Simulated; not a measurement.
A structure of Ni-slab on Ti-slab (a run towards one local minimum of the spacing) (layers strained to one cell; started ferromagnetic) off equilibrium:

```xyz
28
Lattice="4.9870 0.0000 0.0000 -2.4935 4.3188 0.0000 0.0000 0.0000 33.3430" Properties=species:S:1:pos:R:3 pbc="T T T"
Ti     0.8312     1.4396     9.0000
Ti     0.8312     4.3188     9.0000
Ti    -1.6623     2.8792     9.0000
Ti    -0.8312     4.3188    11.3000
Ti     1.6623     2.8792    11.3000
Ti    -0.8312     1.4396    11.3000
Ti     0.8312     1.4396    13.6000
Ti     0.8312     4.3188    13.6000
Ti    -1.6623     2.8792    13.6000
Ti    -0.8312     4.3188    15.9000
Ti     1.6623     2.8792    15.9000
Ti    -0.8312     1.4396    15.9000
Ni     0.0000     1.4396    18.3150
Ni    -1.2467     3.5990    18.3150
Ni     2.4935     1.4396    18.3150
Ni     1.2467     3.5990    18.3150
Ni     0.0000     2.8792    20.3242
Ni     1.2467     0.7198    20.3242
Ni     2.4935     2.8792    20.3242
Ni     3.7402     0.7198    20.3242
Ni     1.2467     2.1594    22.3334
Ni     2.4935     0.0000    22.3334
Ni     3.7402     2.1594    22.3334
Ni     4.9870     0.0000    22.3334
Ni     0.0000     1.4396    24.3425
Ni    -1.2467     3.5990    24.3425
Ni     2.4935     1.4396    24.3425
Ni     1.2467     3.5990    24.3425
```
Starting moments (μB, in the order of the record's atoms Ti Ti Ti Ti Ti Ti Ti Ti Ti Ti Ti Ti Ni Ni Ni Ni Ni Ni Ni Ni Ni Ni Ni Ni Ni Ni Ni Ni): 0.0 0.0 0.0 0.0 0.0 0.0 0.0 0.0 0.0 0.0 0.0 0.0 0.7 0.7 0.7 0.7 0.7 0.7 0.7 0.7 0.7 0.7 0.7 0.7 0.7 0.7 0.7 0.7.

Level of theory: PBE+D3(BJ) (plane waves to 420 eV, PAW). No spin–orbit coupling. Its k-point mesh 9×9×1, Fermi–Dirac width 0.05 eV. A dipole correction is on.

**Question.** What forces act on the atoms (eV/Å, in the order given)?

**Answer.** 
| atom | Fx | Fy | Fz |
|---|---|---|---|
| Ti1 | 0.001 | -0.001 | 0.339 |
| Ti2 | 0.000 | 0.001 | 0.339 |
| Ti3 | -0.001 | -0.001 | 0.339 |
| Ti4 | 0.000 | 0.000 | -0.473 |
| Ti5 | 0.001 | 0.000 | -0.473 |
| Ti6 | 0.000 | -0.001 | -0.473 |
| Ti7 | 0.044 | -0.004 | 0.409 |
| Ti8 | -0.019 | 0.040 | 0.409 |
| Ti9 | -0.026 | -0.036 | 0.409 |
| Ti10 | 0.123 | 0.200 | 1.000 |
| Ti11 | 0.112 | -0.207 | 1.000 |
| Ti12 | -0.235 | 0.006 | 1.000 |
| Ni13 | 0.297 | 0.032 | -0.863 |
| Ni14 | -0.121 | -0.274 | -0.863 |
| Ni15 | 0.000 | 0.000 | -1.141 |
| Ni16 | -0.177 | 0.241 | -0.863 |
| Ni17 | 0.000 | 0.000 | 0.012 |
| Ni18 | 0.030 | -0.050 | 0.114 |
| Ni19 | -0.058 | -0.001 | 0.114 |
| Ni20 | 0.028 | 0.051 | 0.114 |
| Ni21 | 0.000 | 0.006 | 0.030 |
| Ni22 | -0.005 | -0.003 | 0.030 |
| Ni23 | 0.005 | -0.003 | 0.030 |
| Ni24 | 0.000 | 0.000 | 0.010 |
| Ni25 | 0.000 | -0.001 | -0.138 |
| Ni26 | -0.001 | 0.000 | -0.138 |
| Ni27 | 0.000 | 0.000 | -0.136 |
| Ni28 | 0.001 | 0.001 | -0.138 |
